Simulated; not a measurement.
Step 1 of the relaxation of Sn on the W site in bcc W, charge 0: positions (Å) and forces (eV/Å). Level of theory: PBE, PAW (plane waves to 420 eV). 4×4×4 shifted k-points, no spin polarisation. The relaxation began from host sites. No random moves were made, so the site's symmetry is held.

```
54
Lattice="9.5529 0.0000 0.0000 0.0000 9.5529 0.0000 0.0000 0.0000 9.5529" Properties=species:S:1:pos:R:3:forces:R:3 pbc="T T T"
Sn     0.0000     0.0000     0.0000    0.0000    0.0000    0.0000
W      1.5921     1.5921     1.5921    0.8527    0.8527    0.8527
W      0.0000     0.0000     3.1843    0.0000    0.0000   -0.0516
W      1.5921     1.5921     4.7764    0.0719    0.0719    0.0000
W      0.0000     0.0000     6.3686    0.0000    0.0000    0.0516
W      1.5921     1.5921     7.9607    0.8527    0.8527   -0.8527
W      0.0000     3.1843     0.0000    0.0000   -0.0516    0.0000
W      1.5921     4.7764     1.5921    0.0719    0.0000    0.0719
W      0.0000     3.1843     3.1843    0.0000    0.0007    0.0007
W      1.5921     4.7764     4.7764   -0.0428    0.0000    0.0000
W      0.0000     3.1843     6.3686    0.0000    0.0007   -0.0007
W      1.5921     4.7764     7.9607    0.0719    0.0000   -0.0719
W      0.0000     6.3686     0.0000    0.0000    0.0516    0.0000
W      1.5921     7.9607     1.5921    0.8527   -0.8527    0.8527
W      0.0000     6.3686     3.1843    0.0000   -0.0007    0.0007
W      1.5921     7.9607     4.7764    0.0719   -0.0719    0.0000
W      0.0000     6.3686     6.3686    0.0000   -0.0007   -0.0007
W      1.5921     7.9607     7.9607    0.8527   -0.8527   -0.8527
W      3.1843     0.0000     0.0000   -0.0516    0.0000    0.0000
W      4.7764     1.5921     1.5921    0.0000    0.0719    0.0719
W      3.1843     0.0000     3.1843    0.0007    0.0000    0.0007
W      4.7764     1.5921     4.7764    0.0000   -0.0428    0.0000
W      3.1843     0.0000     6.3686    0.0007    0.0000   -0.0007
W      4.7764     1.5921     7.9607    0.0000    0.0719   -0.0719
W      3.1843     3.1843     0.0000    0.0007    0.0007    0.0000
W      4.7764     4.7764     1.5921    0.0000    0.0000   -0.0428
W      3.1843     3.1843     3.1843   -0.0511   -0.0511   -0.0511
W      4.7764     4.7764     4.7764    0.0000    0.0000    0.0000
W      3.1843     3.1843     6.3686   -0.0511   -0.0511    0.0511
W      4.7764     4.7764     7.9607    0.0000    0.0000    0.0428
W      3.1843     6.3686     0.0000    0.0007   -0.0007    0.0000
W      4.7764     7.9607     1.5921    0.0000   -0.0719    0.0719
W      3.1843     6.3686     3.1843   -0.0511    0.0511   -0.0511
W      4.7764     7.9607     4.7764    0.0000    0.0428    0.0000
W      3.1843     6.3686     6.3686   -0.0511    0.0511    0.0511
W      4.7764     7.9607     7.9607    0.0000   -0.0719   -0.0719
W      6.3686     0.0000     0.0000    0.0516    0.0000    0.0000
W      7.9607     1.5921     1.5921   -0.8527    0.8527    0.8527
W      6.3686     0.0000     3.1843   -0.0007    0.0000    0.0007
W      7.9607     1.5921     4.7764   -0.0719    0.0719    0.0000
W      6.3686     0.0000     6.3686   -0.0007    0.0000   -0.0007
W      7.9607     1.5921     7.9607   -0.8527    0.8527   -0.8527
W      6.3686     3.1843     0.0000   -0.0007    0.0007    0.0000
W      7.9607     4.7764     1.5921   -0.0719    0.0000    0.0719
W      6.3686     3.1843     3.1843    0.0511   -0.0511   -0.0511
W      7.9607     4.7764     4.7764    0.0428    0.0000    0.0000
W      6.3686     3.1843     6.3686    0.0511   -0.0511    0.0511
W      7.9607     4.7764     7.9607   -0.0719    0.0000   -0.0719
W      6.3686     6.3686     0.0000   -0.0007   -0.0007    0.0000
W      7.9607     7.9607     1.5921   -0.8527   -0.8527    0.8527
W      6.3686     6.3686     3.1843    0.0511    0.0511   -0.0511
W      7.9607     7.9607     4.7764   -0.0719   -0.0719    0.0000
W      6.3686     6.3686     6.3686    0.0511    0.0511    0.0511
W      7.9607     7.9607     7.9607   -0.8527   -0.8527   -0.8527
```

The cell's energy here lies 0.37 eV above the relaxed end, reached after 4 steps.
